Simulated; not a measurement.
Start of a relaxation of hcp Ti (0 0 1) on rock-salt YN (1 1 1) (film strained to the substrate, started from cuts of the bulks and a machine-learned relaxation), prepared with a machine-learned potential:

```yaml
crystal:
  lattice:
    - [6.00867, 0.00000, -0.00023]
    - [3.00433, 5.20366, 0.00013]
    - [1.75162, 1.30204, 23.62973]
  atoms:
    - { symbol: N, position: [0.64790, 0.34970, 0.11319] }
    - { symbol: N, position: [0.31356, 0.01811, 0.11318] }
    - { symbol: N, position: [0.98058, 0.68359, 0.11318] }
    - { symbol: N, position: [0.62741, 0.98617, 0.23584] }
    - { symbol: N, position: [0.29404, 0.65304, 0.23616] }
    - { symbol: N, position: [0.96043, 0.31994, 0.23587] }
    - { symbol: N, position: [0.60702, 0.62253, 0.35785] }
    - { symbol: N, position: [0.27386, 0.28908, 0.35796] }
    - { symbol: N, position: [0.94044, 0.95577, 0.35787] }
    - { symbol: N, position: [0.58721, 0.25818, 0.48073] }
    - { symbol: N, position: [0.25350, 0.92436, 0.48072] }
    - { symbol: N, position: [0.92013, 0.59143, 0.48068] }
    - { symbol: Y, position: [0.65628, 0.02994, 0.05936] }
    - { symbol: Y, position: [0.32409, 0.69785, 0.05923] }
    - { symbol: Y, position: [0.98895, 0.36437, 0.05925] }
    - { symbol: Y, position: [0.63738, 0.66764, 0.17795] }
    - { symbol: Y, position: [0.30377, 0.33424, 0.17754] }
    - { symbol: Y, position: [0.97017, 0.00118, 0.17762] }
    - { symbol: Y, position: [0.61694, 0.30489, 0.29702] }
    - { symbol: Y, position: [0.28344, 0.97092, 0.29701] }
    - { symbol: Y, position: [0.95108, 0.63752, 0.29710] }
    - { symbol: Y, position: [0.59736, 0.94135, 0.41592] }
    - { symbol: Y, position: [0.26415, 0.60795, 0.41661] }
    - { symbol: Y, position: [0.93047, 0.27441, 0.41658] }
    - { symbol: Y, position: [0.57851, 0.57996, 0.53490] }
    - { symbol: Y, position: [0.24560, 0.24355, 0.53427] }
    - { symbol: Y, position: [0.90904, 0.91025, 0.53490] }
    - { symbol: Ti, position: [0.01317, 0.95521, 0.65897] }
    - { symbol: Ti, position: [0.98871, 0.46069, 0.65574] }
    - { symbol: Ti, position: [0.50910, 0.94001, 0.65504] }
    - { symbol: Ti, position: [0.49395, 0.43441, 0.65960] }
    - { symbol: Ti, position: [0.81935, 0.26010, 0.74881] }
    - { symbol: Ti, position: [0.81970, 0.75926, 0.74771] }
    - { symbol: Ti, position: [0.31568, 0.25426, 0.74816] }
    - { symbol: Ti, position: [0.32328, 0.75603, 0.74891] }
    - { symbol: Ti, position: [0.96351, 0.90340, 0.84516] }
    - { symbol: Ti, position: [0.97198, 0.40046, 0.84709] }
    - { symbol: Ti, position: [0.47181, 0.90027, 0.84568] }
    - { symbol: Ti, position: [0.47361, 0.39441, 0.84517] }
    - { symbol: Ti, position: [0.79490, 0.21574, 0.93751] }
    - { symbol: Ti, position: [0.78280, 0.71374, 0.93849] }
    - { symbol: Ti, position: [0.29915, 0.20314, 0.93799] }
    - { symbol: Ti, position: [0.27855, 0.70754, 0.93269] }
```

All values below come from PBE (plane waves to 420 eV, PAW). No spin–orbit coupling; the runs are not spin-polarised. Its k-point mesh 5×5×1, Fermi–Dirac width 0.05 eV.

Held fixed: cell quantities a, b, gamma; free forces relaxed under 0.04 eV/Å.

### Question
What does it relax into, and how much energy is released?

### Answer
The energy falls by 0.259 eV, and the end has space group P1.

```yaml
crystal:
  lattice:
    - [6.00860, 0.00031, -0.02855]
    - [3.00458, 5.20254, 0.10098]
    - [1.64032, 1.82404, 23.77867]
  atoms:
    - { symbol: N, position: [0.63028, 0.39266, 0.11508] }
    - { symbol: N, position: [0.29664, 0.06034, 0.11359] }
    - { symbol: N, position: [0.96310, 0.72623, 0.11482] }
    - { symbol: N, position: [0.62662, 0.00431, 0.23634] }
    - { symbol: N, position: [0.29324, 0.67084, 0.23635] }
    - { symbol: N, position: [0.95972, 0.33762, 0.23638] }
    - { symbol: N, position: [0.62282, 0.61621, 0.35773] }
    - { symbol: N, position: [0.28975, 0.28294, 0.35769] }
    - { symbol: N, position: [0.95629, 0.94970, 0.35771] }
    - { symbol: N, position: [0.61988, 0.22800, 0.47892] }
    - { symbol: N, position: [0.28619, 0.89498, 0.47920] }
    - { symbol: N, position: [0.95328, 0.56057, 0.48063] }
    - { symbol: Y, position: [0.63341, 0.08293, 0.06267] }
    - { symbol: Y, position: [0.29878, 0.74720, 0.06304] }
    - { symbol: Y, position: [0.96290, 0.41762, 0.06260] }
    - { symbol: Y, position: [0.62901, 0.69536, 0.18028] }
    - { symbol: Y, position: [0.29465, 0.36290, 0.18024] }
    - { symbol: Y, position: [0.96108, 0.02975, 0.18026] }
    - { symbol: Y, position: [0.62467, 0.31030, 0.29701] }
    - { symbol: Y, position: [0.29137, 0.97673, 0.29697] }
    - { symbol: Y, position: [0.95798, 0.64368, 0.29708] }
    - { symbol: Y, position: [0.62040, 0.92537, 0.41377] }
    - { symbol: Y, position: [0.28840, 0.59083, 0.41378] }
    - { symbol: Y, position: [0.95491, 0.25725, 0.41380] }
    - { symbol: Y, position: [0.61657, 0.53769, 0.53117] }
    - { symbol: Y, position: [0.28683, 0.20300, 0.53139] }
    - { symbol: Y, position: [0.95103, 0.87335, 0.53124] }
    - { symbol: Ti, position: [0.97293, 0.97843, 0.65553] }
    - { symbol: Ti, position: [0.96708, 0.46922, 0.65364] }
    - { symbol: Ti, position: [0.47839, 0.95481, 0.65526] }
    - { symbol: Ti, position: [0.45869, 0.46604, 0.65567] }
    - { symbol: Ti, position: [0.79848, 0.26426, 0.74726] }
    - { symbol: Ti, position: [0.80325, 0.75885, 0.74698] }
    - { symbol: Ti, position: [0.29727, 0.25449, 0.74722] }
    - { symbol: Ti, position: [0.30094, 0.75488, 0.74765] }
    - { symbol: Ti, position: [0.96286, 0.88341, 0.84616] }
    - { symbol: Ti, position: [0.96672, 0.38247, 0.84701] }
    - { symbol: Ti, position: [0.46236, 0.87749, 0.84674] }
    - { symbol: Ti, position: [0.46525, 0.37241, 0.84674] }
    - { symbol: Ti, position: [0.80324, 0.17183, 0.93862] }
    - { symbol: Ti, position: [0.78506, 0.68511, 0.93875] }
    - { symbol: Ti, position: [0.29792, 0.16511, 0.94032] }
    - { symbol: Ti, position: [0.29233, 0.65943, 0.93796] }
```
